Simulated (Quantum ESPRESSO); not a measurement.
Quantum ESPRESSO run on ZnS (P6_3mc, 28 atoms in the cell): self-consistent single point.

Computed with PBE, PSlibrary PAW (PBE) pseudopotentials (plane waves; Quantum ESPRESSO).

```yaml
crystal:
  lattice:
    - [3.76065, 0.00000, 0.00000]
    - [-1.88032, 3.25682, 0.00000]
    - [0.00000, 0.00000, 43.05950]
  atoms:
    - { symbol: Zn, position: [0.66667, 0.33333, 0.07150] }
    - { symbol: Zn, position: [0.33333, 0.66667, 0.57150] }
    - { symbol: Zn, position: [0.00000, 0.00000, 0.64290] }
    - { symbol: Zn, position: [0.00000, 0.00000, 0.14290] }
    - { symbol: Zn, position: [0.33333, 0.66667, 0.78570] }
    - { symbol: Zn, position: [0.66667, 0.33333, 0.28570] }
    - { symbol: Zn, position: [0.00000, 0.00000, 0.35720] }
    - { symbol: Zn, position: [0.00000, 0.00000, 0.85720] }
    - { symbol: Zn, position: [0.66667, 0.33333, 0.92860] }
    - { symbol: Zn, position: [0.33333, 0.66667, 0.42860] }
    - { symbol: Zn, position: [0.33333, 0.66667, 0.21430] }
    - { symbol: Zn, position: [0.66667, 0.33333, 0.71430] }
    - { symbol: Zn, position: [0.33333, 0.66667, 0.00000] }
    - { symbol: Zn, position: [0.66667, 0.33333, 0.50000] }
    - { symbol: S, position: [0.33333, 0.66667, 0.48200] }
    - { symbol: S, position: [0.66667, 0.33333, 0.98200] }
    - { symbol: S, position: [0.33333, 0.66667, 0.05360] }
    - { symbol: S, position: [0.66667, 0.33333, 0.55360] }
    - { symbol: S, position: [0.66667, 0.33333, 0.33930] }
    - { symbol: S, position: [0.33333, 0.66667, 0.83930] }
    - { symbol: S, position: [0.00000, 0.00000, 0.41070] }
    - { symbol: S, position: [0.00000, 0.00000, 0.91070] }
    - { symbol: S, position: [0.66667, 0.33333, 0.76780] }
    - { symbol: S, position: [0.33333, 0.66667, 0.26780] }
    - { symbol: S, position: [0.00000, 0.00000, 0.19640] }
    - { symbol: S, position: [0.00000, 0.00000, 0.69640] }
    - { symbol: S, position: [0.66667, 0.33333, 0.12500] }
    - { symbol: S, position: [0.33333, 0.66667, 0.62500] }
```

Reference input (self-consistent single point, DFT, PBE, plane waves, PSlibrary PAW (PBE) pseudopotentials): ecutwfc = 50 Ry; ecutrho = 300 Ry; occupations = fixed; potentials = {Zn: Zn.pbe-dn-kjpaw_psl.1.0.0.UPF, S: S.pbe-n-kjpaw_psl.1.0.0.UPF}; K_POINTS = automatic 4 4 1 0 0 0; nbnd = 132; conv_thr = 1e-09 Ry; mixing_beta = 0.5. This run's input differs from it in these lines:

```diff
@@ -12,4 +12,4 @@
  ntyp = 2
- ecutwfc = 50
- ecutrho = 300
+ ecutwfc = 40
+ ecutrho = 240
  occupations = 'fixed'
```

The program printed (abridged):

```
     Self-consistent Calculation

     iteration #  1     ecut=    40.00 Ry     beta= 0.50

     Threshold (ethr) on eigenvalues was too large:
     Diagonalizing with lowered threshold

     total energy              =   -4341.60226742 Ry
     estimated scf accuracy    <       0.80517733 Ry

     iteration #  2     ecut=    40.00 Ry     beta= 0.50

     total energy              =   -4341.73781409 Ry
     estimated scf accuracy    <       0.05839866 Ry

     iteration #  3     ecut=    40.00 Ry     beta= 0.50
     c_bands:  1 eigenvalues not converged
     c_bands:  1 eigenvalues not converged

     total energy              =   -4341.75189246 Ry
     estimated scf accuracy    <       0.01538062 Ry

   [... 8 blocks of this kind left out ...]

     iteration # 12     ecut=    40.00 Ry     beta= 0.50

     total energy              =   -4341.75404630 Ry
     estimated scf accuracy    <          8.6E-09 Ry

     iteration # 13     ecut=    40.00 Ry     beta= 0.50
     End of self-consistent calculation

     highest occupied, lowest unoccupied level (ev):     6.4609    8.7577

!    total energy              =   -4341.75404631 Ry
     estimated scf accuracy    <          8.3E-10 Ry

     convergence has been achieved in  13 iterations

     Forces acting on atoms (cartesian axes, Ry/au):

     atom    1 type  1   force =     0.00000000    0.00000000    0.00089227
     atom    2 type  1   force =     0.00000000    0.00000000    0.00089227
     atom    3 type  1   force =     0.00000000    0.00000000    0.00032441
     atom    4 type  1   force =     0.00000000    0.00000000    0.00032441
     atom    5 type  1   force =     0.00000000   -0.00000000    0.00140837
   [... 19 lines left out ...]
     atom   25 type  2   force =     0.00000000    0.00000000   -0.00033079
   [... lines left out ...]

     Total force =     0.004004     Total SCF correction =     0.000140

          total   stress  (Ry/bohr**3)                   (kbar)     P=       54.84
   0.00038487   0.00000000   0.00000000           56.62        0.00        0.00
   0.00000000   0.00038487   0.00000000            0.00       56.62        0.00
   0.00000000   0.00000000   0.00034862            0.00        0.00       51.28

   JOB DONE.
```

The run converged in 13 iterations. Against the reference run the free energy rises by 15.5 meV/atom, the pressure goes from 4.80 to 5.48 GPa, the largest force stays at 0.040 eV/Å and the gap on the mesh moves little (2.301 to 2.297 eV).

The starting cell comes from a database of computed structures (which also holds hypothetical and non-ambient phases and stackings), without a prior relaxation at this level. Its lattice was rescaled by a random factor within 2.5 % of one.

Cost on one core of a shared machine: roughly 7 min.
